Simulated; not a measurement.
# BeS, response to strain

The reference is BeS in the zinc blende structure (space group F-43m, No. 216; a = 4.8381 Å). Axes: x, y, z lie along the cube axes.

Strains are applied to the cell and any free atomic positions relax; under biaxial strain the out-of-plane vector relaxes too.

All numbers come from PBEsol, scalar-relativistic without spin-orbit coupling.

Notes on the quantities. pressure: mean of the normal stresses, compression positive.

| case | smallest direct gap | pressure | band gap | gap character | out-of-plane strain |
|---|---|---|---|---|---|
| base | 5.54 eV | -0.01 GPa | 2.91 eV | – | – |
| biaxial strain −3.00 %, plane normal [001], relaxed out of plane | 5.39 eV | 3.86 GPa | 2.57 eV | indirect, Γ → X | +2.38 % |
| biaxial strain −2.50 %, plane normal [001], relaxed out of plane | 5.43 eV | 3.15 GPa | 2.63 eV | indirect, Γ → X | +1.99 % |
| biaxial strain −1.50 %, plane normal [001], relaxed out of plane | 5.47 eV | 1.82 GPa | 2.74 eV | indirect, Γ → X | +1.20 % |
| biaxial strain −0.50 %, plane normal [001], relaxed out of plane | 5.53 eV | 0.58 GPa | 2.85 eV | indirect, Γ → X | +0.40 % |
| biaxial strain +0.50 %, plane normal [001], relaxed out of plane | 5.52 eV | -0.57 GPa | 2.84 eV | indirect, Γ → M | -0.41 % |
| biaxial strain +1.00 %, plane normal [001], relaxed out of plane | 5.48 eV | -1.11 GPa | 2.78 eV | indirect, Γ → M | -0.83 % |
| biaxial strain +1.50 %, plane normal [001], relaxed out of plane | 5.45 eV | -1.64 GPa | 2.72 eV | indirect, Γ → M | -1.25 % |
| biaxial strain +2.00 %, plane normal [001], relaxed out of plane | 5.41 eV | -2.14 GPa | 2.66 eV | indirect, Γ → M | -1.67 % |
| biaxial strain +2.50 %, plane normal [001], relaxed out of plane | 5.37 eV | -2.63 GPa | 2.61 eV | indirect, Γ → M | -2.10 % |

No phonon test of stability was made. Labels are those of the standard path for the cell's own space group.
